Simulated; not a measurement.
Consider the formation energy of GaSb (rock salt, Fm-3m) from the elements. Reaction: Ga (Cmce) + Sb (R-3m) → GaSb (rock salt). A negative value means that the right-hand side lies lower. The value is per atom of the solid.

GaSb (rock salt, Fm-3m), 2 atoms in the cell; this is a structure built by hand that this text hasn't matched to a measured one, k-point mesh 10×10×10 on the run's own vectors.
```
GaSb
1.0
    0.00000     2.85550     2.85550
    2.85550     0.00000     2.85550
    2.85550     2.85550     0.00000
Sb Ga
1 1
Direct
  0.00000   0.00000   0.00000
  0.50000   0.50000   0.50000
```

Ga (Cmce), 4 atoms in the cell, k-point mesh 16×16×14 on the run's own vectors. Conventional cell: a = 4.512 Å, b = 7.630 Å, c = 4.507 Å, α = 90.00°, β = 90.00°, γ = 90.00°.

Sb (R-3m), 2 atoms in the cell, k-point mesh 10×10×10 on the run's own vectors. Conventional cell: a = b = 4.3241 Å, c = 11.0498 Å, α = β = 90.00°, γ = 120.00°.

Plane-wave PAW calculations with the program, its default PAW set, cutoff 420 eV, 500 eV for r2SCAN. The structures are at rest with PBE+D3(BJ); other levels are single points on them. Neutral cells; Fermi-Dirac smearing of at most 0.10 eV in the solids, energies taken to zero width. The lattices are those relaxed with PBE+D3(BJ), so at other levels the solids can be strained, which adds to the spread. A dispersion term (D3(BJ), or D4 for r2SCAN) was computed beside these levels and is taken off wherever the name lacks it. No zero-point or thermal terms. Spin-orbit coupling is left out.

Give the value at the level PBE+D3(BJ).

0.03 eV/atom, for Ga (Cmce) + Sb (R-3m) → GaSb (rock salt).

What do the other levels give, and how wide is the spread?


| Method | value (eV/atom) | less PBE+D3(BJ) |
|---|---|---|
| PBE | 0.05 | 0.02 |
| r2SCAN | 0.06 | 0.03 |

The levels shown span 0.03 eV/atom, from PBE+D3(BJ) (0.03) to r2SCAN (0.06).
